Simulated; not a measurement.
**Be on the B site + 1 H (zinc-blende BP host)**

Method: PBE, PAW (plane waves to 420 eV). Cell and caveats: 64-site cell; 2×2×2 shifted k-points; start: the B site; H antibonding at the dopant; not converged in cell size.

Neighbours after relaxation, in Å: of the Be atom: H 1.37, P 2.01, P 2.01, P 2.11, P 2.25; of the H atom: Be 1.37, P 1.57, P 1.87, B 2.46, B 2.46.

The name describes the start; the neighbours show where the atoms ended.

```
charge         moment (μB)  largest move off a lattice site (Å)
------  ------------------  -----------------------------------
0       not spin-polarised                                 0.17
```

No other site or start that was run ended lower by more than 0.1 eV.
